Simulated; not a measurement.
CsCl-type TiCo was calculated with PBEsol (plane waves, PAW).

A relaxed, unreconstructed slab of the (110) face has 12 atoms, two equal faces of 12.175 Å² each and an energy of -45403.2349 eV. A bulk cell of 4 atoms with the same orientation and in-plane k mesh has -15135.4046 eV. Energies are extrapolated to zero smearing.

Numerical settings: plane-wave cutoff 500 eV, 18×14×1 k mesh (along the axes of the cell as run), Fermi–Dirac smearing 0.1 eV, scalar-relativistic PAW data made under PBE.

Worked out: γ = (E_slab − N E_bulk per atom)/2A = [-45403.2349 − 12 × (-15135.4046/4)]/(2 × 12.175) = 0.1223 eV/Å². With 16.022 J/m² per eV/Å² this is 1.96 J/m², or 1.49 eV per surface cell and face.
